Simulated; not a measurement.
A 64-atom cell of B on the C site in 3C silicon carbide, charge −1, off equilibrium (a step of a relaxation). Method: PBE, PAW (plane waves to 420 eV). 2×2×2 shifted k-points, no spin polarisation. The relaxation began from host sites, with small random moves. Other starts of this defect can end lower.

```
64
Lattice="8.760 0.000 0.000 0.000 0.000 -8.760 0.000 8.760 0.000" Properties=species:S:1:pos:R:3 pbc="T T T"
Si     0.026     0.004     0.026
Si    -0.041     2.193    -2.177
Si     2.184     2.169     0.000
Si     2.175    -0.006    -2.175
B      1.096     3.274    -1.071
C      1.100     1.082    -3.299
C      3.279     1.074    -1.071
C      3.316     3.289    -3.290
Si    -0.011     4.356     0.013
Si     0.000     6.566    -2.171
Si     2.193     6.578     0.032
Si     2.190     4.378    -2.192
C      1.102     7.667    -1.100
C      1.112     5.460    -3.280
C      3.320     5.479    -1.097
C      3.292     7.656    -3.282
Si    -0.007    -0.014    -4.381
Si     0.003     2.179    -6.543
Si     2.179     2.151    -4.383
Si     2.190    -0.005    -6.564
C      1.089     3.262    -5.481
C      1.123     1.065    -7.663
C      3.279     1.093    -5.468
C      3.303     3.289    -7.652
Si    -0.005     4.381    -4.362
Si    -0.011     6.575    -6.551
Si     2.202     6.570    -4.385
Si     2.185     4.381    -6.588
C      1.096     7.659    -5.472
C      1.104     5.485    -7.659
C      3.290     5.468    -5.471
C      3.286     7.652    -7.667
Si     4.388    -0.006     0.000
Si     4.373     2.203    -2.203
Si     6.596     2.199     0.005
Si     6.559     0.001    -2.182
C      5.486     3.288    -1.091
C      5.461     1.096    -3.283
C      7.654     1.112    -1.117
C      7.651     3.289    -3.273
Si     4.372     4.392     0.014
Si     4.393     6.559    -2.188
Si     6.565     6.562    -0.002
Si     6.603     4.371    -2.192
C      5.477     7.664    -1.089
C      5.488     5.480    -3.288
C      7.641     5.485    -1.091
C      7.659     7.670    -3.283
Si     4.369    -0.005    -4.383
Si     4.388     2.183    -6.568
Si     6.555     2.187    -4.377
Si     6.571    -0.005    -6.575
C      5.479     3.283    -5.467
C      5.483     1.089    -7.664
C      7.662     1.097    -5.472
C      7.636     3.302    -7.681
Si     4.384     4.377    -4.375
Si     4.379     6.566    -6.567
Si     6.572     6.575    -4.383
Si     6.559     4.372    -6.569
C      5.471     7.660    -5.475
C      5.459     5.466    -7.673
C      7.665     5.465    -5.464
C      7.662     7.661    -7.666
```

**Question.** Which atoms (counted from 1) feel the largest forces, and how much energy is released by the end of this relaxation?

**Answer.** 
```json
[
 {"atom": "C39", "Fx": "-0.25", "Fy": "-1.10", "Fz": "0.77", "size (eV/Å)": "1.37"},
 {"atom": "C56", "Fx": "0.30", "Fy": "-0.44", "Fz": "1.23", "size (eV/Å)": "1.34"},
 {"atom": "Si2", "Fx": "1.04", "Fy": "-0.04", "Fz": "-0.46", "size (eV/Å)": "1.14"},
 {"atom": "Si11", "Fx": "0.11", "Fy": "-0.53", "Fz": "-0.94", "size (eV/Å)": "1.08"},
 {"atom": "Si19", "Fx": "0.29", "Fy": "0.90", "Fz": "0.41", "size (eV/Å)": "1.03"},
 {"atom": "Si18", "Fx": "-0.15", "Fy": "0.12", "Fz": "-1.01", "size (eV/Å)": "1.03"}
]
```
Relaxation lowers the energy by 0.37 eV.
